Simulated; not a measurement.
Take IrO₂ in the rutile structure (space group P4_2/mnm, No. 136; a = 4.472 Å, c = 3.154 Å) as the base.

The other end (x = 1) is OsO2 in the rutile structure (space group P4_2/mnm, No. 136; a model cell): 10.52 Å³/atom, gap zero.

All numbers come from PBEsol (PAW; 420 eV plane waves; no spin-orbit coupling).

Base values:

The shortest interatomic distance is 1.953 Å.

Now apply this change: Os replaces 75.0 % of the Ir, ordered in a cell of 12 atoms (starting symmetry Immm) and fully relaxed.

Starting cell:

```
Os3IrO8
1.0
   -4.47288     0.00000    -3.15438
    0.00000    -4.47288     3.15438
    0.00000     4.47288     3.15438
Ir Os O
1 3 8
Cartesian
  0.00000   0.00000   0.00000
  0.00000   0.00000   3.15438
 -2.23644  -2.23644   1.57719
 -2.23644   2.23644   1.57719
 -3.09169   1.38119   3.15438
 -3.09169   1.38119   0.00000
 -0.85525   0.85525   4.73157
 -0.85525   0.85525   1.57719
 -3.61763  -0.85525   1.57719
 -3.61763  -0.85525  -1.57719
 -1.38119   3.09169   3.15438
 -1.38119  -1.38119   3.15438
```

Task: Predict the new mixing energy and shortest interatomic distance.

Result: The mixing energy comes out as -0.02 eV/atom (to 0.01 eV only: unlike meshes or grids); the shortest interatomic distance falls by 0.0194 Å (1.953 Å → 1.933 Å).

These are small ordered cells, not random alloys; other orderings at the same x differ. No phonon test of stability was made. No Hubbard U is applied, and correlation can decide whether such a compound is a metal. The final runs are not spin-polarised. An odd electron count without spin: Os3IrO8.
